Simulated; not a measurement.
How the equilibrium lattice constant a of Al3V (I4/mmm, No. 139; structure not from a measured cell) moves with the method

No measured value is used here.

| level (code) | value (Å) |
|---|---|
| LDA | 3.703 |
| PBE | ___ |
| PBEsol | 3.739 |

Task: Fill in the missing entries.

Result: 
- PBE, value (Å): 3.768

The crystal itself was run without spin with LDA, PBE, PBEsol; a magnetic state was not tried in these runs. LDA, PBE, PBEsol: the relaxation could not lower the start's symmetry, so the cell can be a saddle point above a distorted one. The program's density-functional and Hartree–Fock values are scalar-relativistic unless marked +SOC, with PAW data made under PBE.
